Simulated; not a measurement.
The parent structure is YN in the rock salt structure (space group Fm-3m, No. 225; a = 4.906 Å). Axes: x, y, z lie along the cube axes.

Structures relaxed with the program, PBE, PAW, cutoff 420 eV, spin-orbit coupling left out, earlier PAW set.

Base:

Simulated powder pattern, Cu Kα, λ = 1.54184 Å (kinematic, ideal powder, no thermal factors, no anomalous dispersion; the 8 strongest lines at most, above 2 %, up to 2θ = 90°):

| 2θ (°) | I/Imax (%) | hkl |
|---|---|---|
| 31.59 | 100 | (111) |
| 36.63 | 93 | (200) |
| 52.78 | 61 | (220) |
| 62.82 | 45 | (311) |
| 65.96 | 20 | (222) |
| 77.89 | 9.3 | (400) |
| 86.46 | 20 | (331) |
| 89.29 | 28 | (420) |

One thing is altered: the cell is compressed by 3.72 % along y with no lateral relaxation, atoms relaxed at fixed cell.

After the change:

Simulated powder pattern, Cu Kα, λ = 1.54184 Å (kinematic, ideal powder, no thermal factors, no anomalous dispersion; the 8 strongest lines at most, above 2 %, up to 2θ = 90°):

```
2θ (°)  I/Imax (%)    hkl
------  ----------  -----
32.01          100  (111)
36.63           64  (200)
38.10           29  (020)
52.78           21  (202)
53.89           40  (220)
63.07           30  (311)
65.05           14  (131)
66.93           20  (222)
```

The indices refer to the base's conventional cell; one index is shown for lines that coincide. The space group is now I4/mmm (No. 139).

The cells carry an imposed strain or load. Whether these cells are dynamically stable was not tested. All final runs are without spin polarisation.
